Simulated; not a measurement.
Hypothetical Pm-3n ZnO, response to strain

The parent structure is ZnO (space group Pm-3n, No. 223; a = 5.657 Å; a hypothetical phase, not in the database extracts checked). Axes: x, y, z lie along the cube axes.

Strains are applied to the cell and any free atomic positions relax; under biaxial strain the out-of-plane vector relaxes too.

Levels (PAW): PBE (420 eV, no spin-orbit coupling); PBEsol (420 eV, no spin-orbit coupling).

The base cell above is that of PBE; each level relaxes its own structures.

| case | band gap, PBE | band gap, PBEsol |
|---|---|---|
| biaxial strain +2.82 %, plane normal [001], relaxed out of plane | 0.82 eV | 0.79 eV |
| isotropic strain +1.12 % | 1.02 eV | ? |
| uniaxial strain ε_xx = +2.35 % | 0.99 eV | 0.96 eV |
| tensor shear ε_yz = −1.81 % | 0.99 eV | ? |

### Question
Some entries are withheld; estimate them.

### Answer

- isotropic strain +1.12 %, band gap, PBEsol: 1.00 eV
- tensor shear ε_yz = −1.81 %, band gap, PBEsol: 0.95 eV

PBE lies above PBEsol in every row, by about 0.03 eV. Near ties aside, they put the cases in the same order.

Gaps are Kohn–Sham eigenvalue differences; semilocal functionals usually give less than the measured gap. Stability against distortions was not tested.
